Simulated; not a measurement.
# C, pressure series

Consider C in the diamond structure (space group Fd-3m, No. 227; a = 3.572 Å).

Cell and atoms are relaxed at each pressure.

Levels (PAW, earlier PAW set): PBE (420 eV, without spin-orbit coupling); r2SCAN (500 eV, spin-orbit coupling left out).

The base cell above is that of PBE; each level relaxes its own structures.

| case | band gap, PBE | band gap, r2SCAN |
|---|---|---|
| pressure −2 GPa | 4.12 eV | 4.35 eV |
| pressure −1 GPa | 4.12 eV | (withheld) |
| pressure 0.3 GPa | 4.13 eV | 4.36 eV |
| pressure 0.7 GPa | 4.13 eV | (withheld) |
| pressure 1.5 GPa | 4.14 eV | 4.37 eV |
| pressure 3 GPa | 4.14 eV | 4.38 eV |
| pressure 5 GPa | 4.15 eV | 4.39 eV |
| pressure 7.5 GPa | 4.17 eV | (withheld) |
| pressure 10 GPa | 4.18 eV | (withheld) |

Problem. Some entries are withheld; estimate them.

Solution. 
- pressure −1 GPa, band gap, r2SCAN: 4.36 eV
- pressure 0.7 GPa, band gap, r2SCAN: 4.37 eV
- pressure 7.5 GPa, band gap, r2SCAN: 4.40 eV
- pressure 10 GPa, band gap, r2SCAN: 4.41 eV

PBE lies below r2SCAN in every row, by 0.23 eV to 0.23 eV. Near ties aside, they put the cases in the same order.

Load acts through the strain it causes; cell and atoms are relaxed under it. Stability against distortions was not tested. No other phases were tried under pressure.
